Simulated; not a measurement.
# ZrB2: transverse stress against strain

ZrB2 (AlB2 type, P6/mmm, 10.284 Å³/atom and stress up to 0.01 GPa in the relaxed cell, c along z) under a strain ε along a direction in the basal plane (axis x), the other axes held. PBE in a plane-wave DFT program (PAW, default set), 420 eV, 21×21×16 Γ-centred mesh, Fermi-Dirac smearing 0.10 eV; ions are relaxed, or left where forces stay under 0.02 eV/Å, within the symmetry of each cell. Stress is positive for a compressed cell.

Here s stands for strain and y for stress zz.

| strain (%) | stress zz (GPa) |
|---|---|
| -1.50 | 1.90 |
| -1.00 | 1.25 |
| -0.50 | 0.61 |
| 0.00 | 0.00 |
| 0.50 | -0.59 |
| 1.00 | -1.16 |
| 1.50 | -1.72 |
| 3.00 | ? |

Using a straight line, estimate the missing y at s = 3.00 from the other rows, showing the fit.

Means: s 0, y 0.041. About the means, the sum of products is -8.4400 and the sum of squares of s is 7.0000; the slope is their ratio. Least squares gives y = 0.041 - 1.2057·s. Residuals (row less fit): 0.050, 0.003, -0.034, -0.041, -0.028, 0.005, 0.048; standard error 0.041 (degrees of freedom: 5). The slope gives the elastic constant C13 = about 120 GPa. At the withheld row, y = 0.041 - 1.2057 × 3.0 = -3.576 GPa. The calculation gives -3.28 GPa, 0.296 GPa above the prediction (5.7 % of the range of y in the table). The row lies outside the fitted rows, so this is an extrapolation. From the scatter of the fitted rows alone, a prediction at this place has a standard error of 0.064 GPa, so the miss is 4.6 times that.

A polynomial of degree 2 through the 12 other runs of the series gives -3.26 there, so most of the miss is curvature that the fit leaves out. In a metal these values are sensitive to mesh and smearing; energies are taken to zero smearing, stresses follow the free energy. The runs aren't spin-polarised. Rows are the converged runs of the series near zero and its far end; series whose fitted rows scatter by over a few per cent of the range, as at a crossing or softening among them, aren't shown in this form, nor equations of state whose B0' disagrees with the runs' pressures. Most that stay on the fit to the last digits aren't either.
